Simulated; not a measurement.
GaP in the zinc blende type, held in plane at the (110) lattices named and relaxed along the normal at PBE; tensile side. Left out are strains over 5 %, unequal in-plane strains and gaps under 0.1 eV.

These are PBE (plane waves to 420 eV, PAW) values and carry that method's errors. Scalar-relativistic, without spin–orbit coupling, which moves the band edges of GaP only slightly.

| in-plane lattice of | in-plane strain (%) | PBE gap (eV) |
|---|---|---|
| AlP | 0.04000 | 1.57 |
| Si +1 % | 0.3700 | 1.51 |
| Si +2 % | 1.360 | withheld |
| Si +3 % | 2.350 | 1.12 |
| BeTe | 2.870 | 1.00 |
| AlAs | 4.050 | 0.77 |

Q: Fit y = a + b x to the rows shown by least squares, with x the second column and y the third, and predict the withheld row.

A: The fit gives a = 1.582 and b = -0.200, with a root-mean-square miss of 0.006 on the rows shown. At x = 1.360 it predicts 1.31; the run gives 1.32, a miss of -0.01.
